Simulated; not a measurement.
Base system: HfO2 in the fluorite structure (space group Fm-3m, No. 225; a = 5.0585 Å).

The other end (x = 1) is ZrO₂ in the fluorite structure (space group Fm-3m, No. 225): 10.98 Å³/atom, gap 3.89 eV; this end may not be an ambient phase.

Computed with plane-wave PAW DFT at the r2SCAN level (unnamed code 500 eV), spin-orbit coupling left out.

For the base:

- Band gap: 4.30 eV

Now apply this change: Zr replaces 75.0 % of the Hf, ordered in a cell of 12 atoms (starting symmetry I4/mmm) and relaxed in cell and atoms with that symmetry kept, which holds back the oxygen shifts towards the tetragonal phase.

Starting cell:

```
CELL_PARAMETERS angstrom
      0.00000    -5.08163     0.00000
      0.00000     0.00000    -5.08163
      5.08163     2.54082     2.54082
ATOMIC_POSITIONS crystal
  Hf 0.00000 0.00000 0.00000
  Zr 0.50000 0.50000 0.00000
  Zr 0.75000 0.25000 0.50000
  Zr 0.25000 0.75000 0.50000
  O  0.87500 0.87500 0.25000
  O  0.37500 0.37500 0.25000
  O  0.62500 0.12500 0.75000
  O  0.12500 0.62500 0.75000
  O  0.62500 0.62500 0.75000
  O  0.12500 0.12500 0.75000
  O  0.37500 0.87500 0.25000
  O  0.87500 0.37500 0.25000
```

Predict the new band gap, mean first-shell distances, gap character and deviation of the volume from the linear.

The band gap falls by 0.39 eV to 3.91 eV; the mean first-shell distances is Hf–O 2.193 Å (end compound 2.190 Å), Zr–O 2.203 Å (end compound 2.204 Å); the gap character (in this cell's own zone, which can be folded) comes out as indirect, M → Γ; the deviation of the volume from the linear (Vegard-type) interpolation is 0.0 %.

These are small ordered cells, not random alloys; other orderings at the same x differ. With Hf present, leaving out spin-orbit coupling can change the band edges. No phonon test of stability was made. This is not the structure that HfO2 has at room temperature and ambient pressure. This is not the structure that ZrO2 has at room temperature and ambient pressure. Labels are those of the standard path for the cell's own space group.
